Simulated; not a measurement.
# Defect calculation: S vacancy + S vacancy in monolayer 1H WS2

These are PBE, PAW (plane waves to 420 eV) values and carry that method's errors. Cell and caveats: 48-site cell; 3×3×1 Γ-centred k-points; start: the S site; S 3.14 Å away, along c; no spin–orbit coupling; not converged in cell size; relaxed from one start, so a lower configuration may exist.

Neighbours after relaxation, in Å: of the emptied site: W 2.28, W 2.28, W 2.29; of the emptied site: W 2.28, W 2.28, W 2.29.

Formation energies E_f are those of the neutral cell. Chemical conditions: S-rich (Δμ(S) = 0.00 eV; only phases computed here count, gases as isolated molecules at 0 K); W-rich (Δμ(S) = -1.26 eV; only phases computed here count, gases as isolated molecules at 0 K). Reference phases: S: S8 molecule in a box.

| charge | moment (μB) | point group | largest move off a lattice site (Å) | E_f, S-rich (eV) | E_f, W-rich (eV) |
|---|---|---|---|---|---|
| 0 | not spin-polarised | D3h | 0.18 | 5.52 | 3.00 |

Point groups are those of the whole cell at tolerances of 0.03 and 0.1 Å ("near" where only the looser one holds); none is given for unsettled states.

All states together cost roughly 29 core-minutes.
